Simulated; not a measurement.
**Electron-phonon data for Na (C2/m)**

Here is the system:

```xyz
3
Lattice="3.2044 -1.8821 -0.0621 3.2044 1.8821 -0.0621 -2.3597 0.0000 9.0783" Properties=species:S:1:pos:R:3 pbc="T T T"
Na     0.0000     0.0000     0.0000
Na    -0.1069     0.0000     6.0234
Na     4.1561     0.0000     2.9307
```

The numbers are results of PBEsol, DFPT electron-phonon coupling, linearised Boltzmann equation (plane waves, PAW, scalar-relativistic), not measurements. Cell: relaxed with this functional, without spin-orbit coupling.

- resistivity at 273 K = 3.2 (x), 3.2 (y), 3.1 (z) μΩ·cm
- electron mean free path at 273 K (weighted by the current that each state carries) = 44 nm
- resistivity times mean free path for one path shared by all states (from the Fermi surface's area) = 13.9 ×10⁻¹⁶ Ω·m²
- electron-phonon coupling λ = 0.182
- transport coupling λ_tr = 0.110 (x), 0.109 (y), 0.107 (z)
- logarithmic mean phonon energy = 12.0 meV
- density of states at the Fermi level = 0.71 states/(eV·spin·cell)
- Drude plasma energy = 6.0 eV
- Tc for μ* = 0.10 (anisotropic Eliashberg) = below 1 K
- Tc for μ* = 0.13 (anisotropic Eliashberg) = below 1 K

A metal at this level (no band gap). Only scattering by harmonic phonons is included (no impurities, grain boundaries, electron-electron scattering or thermal expansion). Spin-orbit coupling is left out. The run warned that the eigensolver left some states short of its tolerance. Halving the electron mesh (28x28x12) moves the resistivity by up to 5 % at 273 K, the mean free path by up to 5 %, the coupling by up to 4 %. Smearing 0.20 eV; phonons on a 4x4x2 q mesh, which this run doesn't test and which matters most at low temperature. Tc comes from the anisotropic Migdal-Eliashberg equations with μ*, a chosen number, referred to 13.0 meV.

Na (C2/m) is not the form stable at room temperature and pressure; it is a metastable, high-pressure, high- or low-temperature or hypothetical form.
